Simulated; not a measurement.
Worked calculations on one periodic cell of amorphous Si20Al32O88: Si20Al32O88, 140 atoms, volume 1646.0 Å³, made by a melt-quench on the CHGNet potential and relaxed with DFT. O atoms were pushed apart under 1.9 Å during the dynamics, to hinder bonds among them. It is a model cell: composition and starting density were chosen by hand, and all elements were melted together. Cycles of charging were run to anneal it. Calculation: PBE, scalar-relativistic without spin-orbit coupling (plane waves to 420 eV, PAW). Sampling: a 2×2×2 Γ-centred mesh; Fermi-Dirac width 0.02 eV; no spin polarisation. Its volume was held where the quench left it, its shape was free, and it stands at a mean pressure of 4.1 GPa with stress components up to 4.1 GPa; the relaxation ran on the zone centre alone. Its density went from a set 2.86 to 2.86 g/cm³. The cell is small and was quenched far faster than a real film, so it is one sample of the glass.

Count formal charges (Si +4, Al +3, O -2). What does the count lead one to expect at the Fermi level, and what does the calculation give?

20 × (+4) + 32 × (+3) + 88 × (-2) = 0. The charges balance, so the anion-derived valence states can be full and a gap can open. On this mesh the highest filled and lowest empty level lie 3.80 eV apart; localised defect or tail levels set that (at the zone centre the more localised edge state sits most on one O atom with neighbours Si 1.63 Å, Al 1.71 Å), and the nearest spread-out levels lie 4.6 eV apart.

Four energies for an added electron at PBE on the zone centre alone (charged cells in a uniform background, spin-polarised): neutral at the neutral geometry -80017.189 eV; charged at the neutral geometry -80008.993 eV; charged and relaxed -80009.028 eV; neutral at the charged geometry -80017.142 eV.

Find the two relaxation energies and their sum, the reorganisation energy.

On charging: -80008.993 − (-80009.028) = 0.035 eV. On discharging: -80017.142 − (-80017.189) = 0.047 eV. The sum is 0.082 eV. The carrier's level spreads over 80 of the 140 atoms' worth, more than a fifth of the atoms or a third of the atoms of its main element (six at least), and the sum is small, so it counts as a band carrier, whose relaxation energy shrinks as the cell grows. PBE's self-interaction favours spread-out carriers, so a hybrid can localise more.

The cell was scaled and its atoms relaxed again at each volume (the zone centre alone): 1497.9 Å³, 9.84 GPa; 1596.6 Å³, 7.26 GPa; 1646.0 Å³, 4.11 GPa.

Estimate the mean stiffness over this range from B = −dP/d ln V. Is it an elastic bulk modulus?

Between the ends: −(4.11 − 9.84) / ln(1646.0/1497.9) = 61 GPa, a mean over the range at 0 K with the atoms relaxed. It is no elastic bulk modulus: from 1646.0 to 1596.6 Å³ the pressure rises more than over the larger step from there to 1497.9 Å³. Such softening under compression points to atoms rearranging, which relieves pressure and lowers the mean slope.
